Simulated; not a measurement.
## Bulk modulus of CsCl-type CoAl: levels of theory against measurement

Reference value: 162 GPa (measured, room temperature, no zero-point or thermal correction; as tabulated in Yamada et al. (2019), arXiv:1910.09660).

```tsv
level (code)	value (GPa)	cell (Å³/atom)
LDA	208	10.90
PBE	179	11.60
r²SCAN+rVV10	___	11.18
B3LYP (VWN-RPA form)	189	11.37
Hartree–Fock	175	11.51
```

Task: Some entries are withheld; supply them.

Result: 
- r²SCAN+rVV10, value (GPa): 202

Differences against the reference: LDA +28 %, PBE +10.5 %, r²SCAN+rVV10 +25 %, B3LYP (VWN-RPA form) +16.7 %, Hartree–Fock +8.0 %.

Of the ranked levels Hartree–Fock (+8.0 %) comes nearest, but from a wrong electronic state: it makes CoAl, a metal, an insulator with a gap of 3.05 eV, so its closeness is no sign that it describes the bonding well. The other levels give a metal. Among them LDA (+28 %) misses by most. All 5 levels lie above the reference.

The measured value isn't corrected to a static lattice, so vibrations enter the comparison. A static lattice is as a rule stiffer than a warm one, by over a tenth in soft solids. The crystal itself was run without spin with LDA, PBE, r²SCAN+rVV10, B3LYP (VWN-RPA form), Hartree–Fock; a magnetic state was not tried in these runs. B3LYP (VWN-RPA form) and Hartree–Fock: exact exchange favours moments on cobalt, so these runs without spin polarisation can have missed a lower magnetic state. Each level is taken at its own relaxed cell. Cutoffs and k meshes differ between the levels. The program's density-functional and Hartree–Fock values are scalar-relativistic unless marked +SOC, with PAW data made under PBE.

Differences are worked out from the printed values.
